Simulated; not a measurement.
Structures of equal composition on the (100) surface of silicon: 1 pair of surface atoms bonded, C on one of 2 surface atoms, H on every dangling bond; 1 pair of surface atoms bonded, C on one of 2 atoms under the surface, H on every dangling bond. The slabs share one bottom face, and each structure is named by its start. These are constructed structures in small cells; real faces may alloy, dewet or reconstruct in larger ones, and not all known structures of the face are among them. Slabs of about 16 Å, Fermi-Dirac smearing of 0.025 eV. Bottom of the slabs: built like the top, H on every dangling bond, free. Relaxed from the named starts with such symmetry as they have, on meshes of like density; energies extrapolated to zero smearing; spin only where a row says so; no spin-orbit coupling, no U. Brackets mark spin-polarised runs, whose order is one that fits the cell. Where a second, spin-polarised start was run, the lower counts.

All values below come from PBE (plane waves to 420 eV, PAW).

### Question
Order them by energy per 1x1 cell (lowest first) at the level PBE.

### Answer
1 pair of surface atoms bonded, C on one of 2 surface atoms, H on every dangling bond (0.000 eV), 1 pair of surface atoms bonded, C on one of 2 atoms under the surface, H on every dangling bond (0.289 eV (like top atoms buckled by 0.7 Å))
